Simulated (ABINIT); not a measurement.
## A self-consistent single point of ZrH (P4_2/mmc, 4 atoms in the cell) with ABINIT

Computed with PBEsol, norm-conserving pseudopotentials (PseudoDojo nc-sr-04 PBEsol standard) (plane waves; ABINIT).

The input file:

```
# ZrH, PseudoDojo nc-sr-04 PBEsol standard
pp_dirpath "./"
pseudos "Zr.upf, H.upf"
acell 3.2669650000 3.2669650000 5.0499840000 Angstrom
rprim
         1.0000000000    0.0000000000    0.0000000000
         0.0000000000    1.0000000000    0.0000000000
         0.0000000000    0.0000000000    1.0000000000
natom 4
ntypat 2
znucl 40 1
typat 1 1 2 2
xcart
         0.0000000000    3.0868345544    4.7715433469
         3.0868345544    0.0000000000    0.0000000000
         3.0868345544    3.0868345544    2.3857716734
         3.0868345544    3.0868345544    7.1573150203
ecut 36 Ha
ixc -116133
occopt 3
tsmear 0.00183747
nband 18
kptopt 1
ngkpt 7 7 5
nshiftk 1
shiftk 0 0 0
nstep 100
toldfe 1.0e-09
prtwf 0
prtden 0
prtvol 1
```

Log, with long lists cut:

```
 Symmetries : space group P4_2/m m c (#131); Bravais tP (primitive tetrag.)

 -outvars: echo values of preprocessed input variables --------
            acell      6.1736691357E+00  6.1736691357E+00  9.5430867355E+00 Bohr
             ecut      3.60000000E+01 Hartree
              ixc     -116133
         kptrlatt        7    0    0      0    7    0      0    0    5
          kptrlen      4.32156840E+01
            natom           4
            nband          18
            ngfft          36      36      54
             nkpt          30
            nstep         100
             nsym          16
           ntypat           2
           occopt           3
          spgroup         131
           toldfe      1.00000000E-09 Hartree
           tsmear      1.83747000E-03 Hartree
            typat      1  1  2  2
             xred     -1.0902246605E-09  4.9999999891E-01  4.9999999891E-01
                       4.9999999891E-01 -1.0902246605E-09 -1.0912185600E-09
                       4.9999999891E-01  4.9999999891E-01  2.4999999891E-01
                       4.9999999891E-01  4.9999999891E-01  7.4999999891E-01
            znucl       40.00000    1.00000

== DATASET  1 ==================================================================

 Real(R)+Recip(G) space primitive vectors, cartesian coordinates (Bohr,Bohr^-1):
 R(1)=  6.1736691  0.0000000  0.0000000  G(1)=  0.1619782  0.0000000  0.0000000
 R(2)=  0.0000000  6.1736691  0.0000000  G(2)=  0.0000000  0.1619782  0.0000000
 R(3)=  0.0000000  0.0000000  9.5430867  G(3)=  0.0000000  0.0000000  0.1047879
 Unit cell volume ucvol=  3.6372703E+02 bohr^3
 Angles (23,13,12)=  9.00000000E+01  9.00000000E+01  9.00000000E+01 degrees

 getcut: wavevector=  0.0000  0.0000  0.0000  ngfft=  36  36  54
         ecut(hartree)=     36.000   => boxcut(ratio)=   2.09502

12 -116133 2 -1 1604                          pspcod,pspxc,lmax,lloc,mmax
     nproj     2     2     2

12 -116133 1 -1 1180                          pspcod,pspxc,lmax,lloc,mmax
     nproj     2     1     0

   1.00067625E+03                                ecore*ucvol(ha*bohr**3)

_setup2: Arith. and geom. avg. npw (full set) are    3753.392    3753.382

--- !BeginCycle
solver: {iscf: 7, nstep: 100, nline: 4, wfoptalg: 0, }
tolerances: {toldfe: 1.00E-09, }
...

     iter   Etot(hartree)      deltaE(h)  residm     vres2
 ETOT  1  -102.33321146293    -1.023E+02 8.036E-02 1.552E+02
 ETOT  2  -102.40980843400    -7.660E-02 9.394E-03 9.770E+00
 ETOT  3  -102.41184605044    -2.038E-03 2.459E-03 2.134E-02
 ETOT  4  -102.41185424538    -8.195E-06 3.110E-03 8.458E-04
 ETOT  5  -102.41185447859    -2.332E-07 1.981E-03 3.924E-05
 ETOT  6  -102.41185449587    -1.728E-08 5.574E-04 1.012E-06
 ETOT  7  -102.41185449665    -7.745E-10 6.264E-04 8.222E-09
 ETOT  8  -102.41185449668    -3.098E-11 4.142E-04 3.153E-09

 At SCF step    8, etot is converged :
  for the second time, diff in etot=  3.098E-11 < toldfe=  1.000E-09

 Cartesian components of stress tensor (hartree/bohr^3)
  sigma(1 1)=  2.09523182E-04  sigma(3 2)=  0.00000000E+00
  sigma(2 2)=  2.09523182E-04  sigma(3 1)=  0.00000000E+00
  sigma(3 3)=  2.20247697E-04  sigma(2 1)=  0.00000000E+00

 ----iterations are completed or convergence reached----

 reduced coordinates (array xred) for    4 atoms
      -0.000000001090      0.499999998910      0.499999998909
       0.499999998910     -0.000000001090     -0.000000001091
       0.499999998910      0.499999998910      0.249999998909
       0.499999998910      0.499999998910      0.749999998909
 cartesian forces (eV/Angstrom) at end:
    1     -0.00000000000000    -0.00000000000000    -0.00000000000000
    2     -0.00000000000000    -0.00000000000000    -0.00000000000000
    3     -0.00000000000000    -0.00000000000000    -0.00000000000000
    4     -0.00000000000000    -0.00000000000000    -0.00000000000000
 frms,max,avg= 0.0000000E+00 0.0000000E+00   0.000E+00  0.000E+00  0.000E+00 e/A
 length scales=  6.173669135723  6.173669135723  9.543086735454 bohr
              =  3.266965000000  3.266965000000  5.049984000000 angstroms
 Fermi (or HOMO) energy (hartree) =   0.34556   Average Vxc (hartree)=  -0.41245
 Eigenvalues (hartree) for nkpt=  30  k points:
 kpt#   1, nband= 18, wtk=  0.00408, kpt=  0.0000  0.0000  0.0000 (reduced coord)
  -1.45351   -1.45023   -0.65805   -0.64095   -0.64095   -0.63548   -0.63351   -0.63351
   0.03754    0.21421    0.23725    0.24332    0.34431    0.36988    0.36988    0.42113
   0.46524    0.50631
      occupation numbers for kpt#   1
   2.00000    2.00000    2.00000    2.00000    2.00000    2.00000    2.00000    2.00000
   2.00000    2.00000    2.00000    2.00000    1.32831    0.00000    0.00000    0.00000
   0.00000    0.00000
 prteigrs : prtvol=0 or 1, do not print more k-points.

--- !EnergyTerms
comment             : Components of total free energy in Hartree
kinetic             :  2.98280930946103E+01
hartree             :  1.47376655591131E+01
xc                  : -2.05869267232631E+01
Ewald energy        : -7.60445259942518E+01
psp_core            :  2.75117375480017E+00
local_psp           : -6.34028988081438E+01
non_local_psp       :  1.03061521638693E+01
internal            : -1.02411266953266E+02
'-kT*entropy'       : -5.87543411693752E-04
total_energy        : -1.02411854496678E+02
total_energy_eV     : -2.78676828452356E+03
band_energy         : -1.12379774937283E+01
...

-Cartesian components of stress tensor (GPa)         [Pressure= -6.2696E+00 GPa]
- sigma(1 1)=  6.16438380E+00  sigma(3 2)=  0.00000000E+00
- sigma(2 2)=  6.16438380E+00  sigma(3 1)=  0.00000000E+00
- sigma(3 3)=  6.47990988E+00  sigma(2 1)=  0.00000000E+00

 Calculation completed.
```

The run converged in 8 iterations.

The starting cell comes from a database of computed structures (which also holds hypothetical and non-ambient phases and stackings), without a prior relaxation at this level. Its lattice was rescaled by a random factor within 2.5 % of one. With a pressure of about -6 GPa the cell is away from its equilibrium volume at this level.

Cost on one core of a shared machine: roughly 2 min.
